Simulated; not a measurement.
Take SiSe$_{2}$ (space group Ibam, No. 72; a = 6.615 Å, b = 11.269 Å, c = 5.933 Å; made of chains) as the base. Axes: x, y, z lie along a, b, c of the conventional cell.

The values are results of DFT with PBE, PAW potentials and a 420 eV plane-wave cutoff, no SOC, not measurements.

Strains are applied to the cell and any free atomic positions relax; under biaxial strain the out-of-plane vector relaxes too.

One change was made to it. Results:

```tsv
quantity	base	after
pressure (mean of the normal stresses, compression positive)	0.00 GPa	0.00 GPa
smallest direct gap	2.37 eV	2.38 eV
```

Q: Which change produced these results?
A. uniaxial strain ε_xx = −5.83 %
B. biaxial strain −3.83 %, plane normal [001], relaxed out of plane
C. tensor shear ε_yz = +1.91 %

A: C, tensor shear ε_yz = +1.91 %. For comparison, the smallest direct gap in the other runs: biaxial strain −3.83 %, plane normal [001], relaxed out of plane gives 2.24 eV; uniaxial strain ε_xx = −5.83 % gives 2.33 eV.

A biaxial case was relaxed in a doubled cell and then solved in the primitive one. Stability against distortions was not tested. No dispersion term is included, though the crystal is made of layers, chains or molecules, so its spacings can come out too wide.
